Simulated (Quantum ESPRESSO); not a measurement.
**Habitual settings against a tight run: La₃In (P1, 4 atoms in the cell)**

Self-consistent single point.

```
La3In
1.0
    5.09228     0.00000     0.00000
    0.00000     5.09228     0.00000
    0.00000     0.00000     5.09228
La In
3 1
Cartesian
  2.55232   2.55367  -0.02670
  0.00501   2.56668   2.54310
  2.53934  -0.03680   2.55581
 -0.00439   0.00874   0.02007
```

Method of the run: PBEsol, GBRV 1.5 ultrasoft (PBESOL) pseudopotentials (plane waves; Quantum ESPRESSO 7.5).

Base settings: ecutwfc = 40 Ry; ecutrho = 200 Ry; occupations = smearing; smearing = gauss; degauss = 0.0147 Ry; potentials = {La: la_pbesol_v1.uspp.F.UPF, In: in_pbesol_v1.4.uspp.F.UPF}; K_POINTS = automatic 5 5 5 0 0 0; conv_thr = 1e-10 Ry; mixing_beta = 0.7.

Tight run (finer mesh or higher cutoff; not a proven limit): ecutwfc: 40 Ry → 56 Ry; ecutrho: 200 Ry → 280 Ry; conv_thr: 1e-10 Ry → 7.3e-11 Ry; K_POINTS: automatic 5 5 5 0 0 0 → automatic 7 7 7 0 0 0. It gave Fermi level (on the code's own zero) 11.30 eV; pressure -2.70 GPa; largest force (vector length) 0.167 eV/Å.

Quick runs, as changes from the base:
- A: the base itself
- B: ecutwfc: 40 Ry → 24 Ry; ecutrho: 200 Ry → 120 Ry; K_POINTS: automatic 5 5 5 0 0 0 → automatic 1 1 1 1 1 1
- C: ecutwfc: 40 Ry → 24 Ry; ecutrho: 200 Ry → 120 Ry; smearing: gauss → mp; degauss: 0.0147 Ry → 0.019992 Ry; K_POINTS: automatic 5 5 5 0 0 0 → automatic 6 6 6 0 0 0
- D: ecutwfc: 40 Ry → 32 Ry; ecutrho: 200 Ry → 160 Ry; pseudopotentials: {La: la_pbesol_v1.uspp.F.UPF, In: in_pbesol_v1.4.uspp.F.UPF} → {La: la_lda_v1.uspp.F.UPF, In: in_lda_v1.4.uspp.F.UPF}; K_POINTS: automatic 5 5 5 0 0 0 → automatic 2 2 2 0 0 0 [LDA (PZ)]

Energies are extrapolated to zero smearing width, which holds to low order in the width alone (under cold and Methfessel-Paxton smearing the free energy itself is taken).

Dashes: time of B, D, under 30 s; energy of D, another energy zero.

† marks runs with another functional, U, potentials or spin treatment: their distance from the tight run is not a convergence error alone.

The count of work is k-points × plane waves × bands × iterations; it is no time. Core times come from one kind of shared machine and are given to one figure; runs under 30 s give none.

The starting cell comes from a database of computed structures (which also holds hypothetical and non-ambient phases and stackings), without a prior relaxation at this level. Its atoms were displaced at random from the sites of space group no. 221.

```csv
run,energy less tight (meV/atom),pressure less tight (GPa),largest miss in a force vector (eV/Å),count of work / tight,core time / tight (rough)
A,15.5,-0.18,0.006,0.22,0.2
B,1584.9,-11.62,0.117,0.0019,–
C,647.3,-20.26,0.005,0.18,0.2
D†,–,-3.38,0.108,0.020,–
```

Among the runs at the tight run's level, the energy misses run from 15.5 to 1584.9 meV/atom.

Left out of this page: 2 runs of the series outside the window shown, repeating another row's setting, or not comparable.
